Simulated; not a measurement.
**KTaO3, carrier doping**

Consider KTaO3 in the cubic perovskite structure (space group Pm-3m, No. 221; a = 3.9893 Å).

Carriers are added at fixed cell with a uniform background; the Fermi–Dirac width is that of 300 K.

Level of theory: plane-wave PAW DFT at the r2SCAN level (unnamed code 500 eV), without spin polarisation or spin-orbit coupling, earlier PAW set, 12×12×12 k-mesh. This mesh is coarse for the dispersive conduction bands at so small a smearing, so the Fermi levels of the electron-doped rows rise in uneven steps and are rough.

Notes on the quantities. Fermi level from band edge: Fermi level relative to the doped band's edge (positive inside the band; to 0.05 eV).

```
case                      Fermi level from band edge  gap between the host's bands
------------------------  --------------------------  ----------------------------
undoped                                            –                       2.64 eV
electrons 2.0×10^21 cm⁻³                    +0.30 eV                       2.75 eV
electrons 5.0×10^21 cm⁻³                    +0.50 eV                       2.92 eV
electrons 7.0×10^21 cm⁻³                    +0.80 eV                       3.02 eV
electrons 1.0×10^22 cm⁻³                    +0.90 eV                       3.17 eV
holes 2.0×10^21 cm⁻³                        +0.05 eV                       2.71 eV
holes 5.0×10^21 cm⁻³                        +0.15 eV                       2.82 eV
holes 7.0×10^21 cm⁻³                             ___                       2.90 eV
holes 1.0×10^22 cm⁻³                        +0.25 eV                       3.00 eV
```

**Question.** Fill in the withheld entry from the trend.

**Answer.** 
- holes 7.0×10^21 cm⁻³, Fermi level from band edge: +0.20 eV

Charged cell with a jellium background: band edges are those of the host's band count, energies are not comparable with the neutral cell, and many-body gap narrowing is missing. Spin-orbit coupling, missing from the scalar runs, can matter with Ta. No phonon test of stability was made.
